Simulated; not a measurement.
Start from a 12-atom supercell of GeO₂ in the rutile structure (space group P4_2/mnm, No. 136; a = 4.411 Å, c = 2.870 Å) at its relaxed geometry.

Calculations: DFT with r2SCAN, PAW potentials and a 500 eV plane-wave cutoff, no spin-orbit coupling.

One neutral defect a cell, atoms relaxed at fixed cell.

One change was made to it. Results:

The largest displacement of a host atom from its site in the perfect cell comes out as 0.31 Å; the pressure goes from zero to 40.8 GPa.

**Question.** What was done to the base?
(A) Se on a O site
(B) Li interstitial (started 1.67 Å from the nearest host atom), symmetric start
(C) Zn on a Ge site
(D) H interstitial (started 1.60 Å from the nearest host atom)

**Answer.** A, Se on a O site. For comparison, the pressure in the other runs: Li interstitial (started 1.67 Å from the nearest host atom), symmetric start gives 24.1 GPa; H interstitial (started 1.60 Å from the nearest host atom) gives 7.3 GPa; Zn on a Ge site gives 8.2 GPa.

Other magnetic orders, which the real material may have, were not ruled out. The cell is small, so the values are those of an ordered compound at a high defect concentration; dilute-limit values will differ. The mesh was chosen for an insulator and is coarse for the gapless case. Defects with a symmetric start kept the site's symmetry and may sit on a saddle; the others started slightly shaken. Starting moments died away, wholly or in part, for Se on a O site and Li interstitial (started 1.67 Å from the nearest host atom); another magnetic solution may exist.
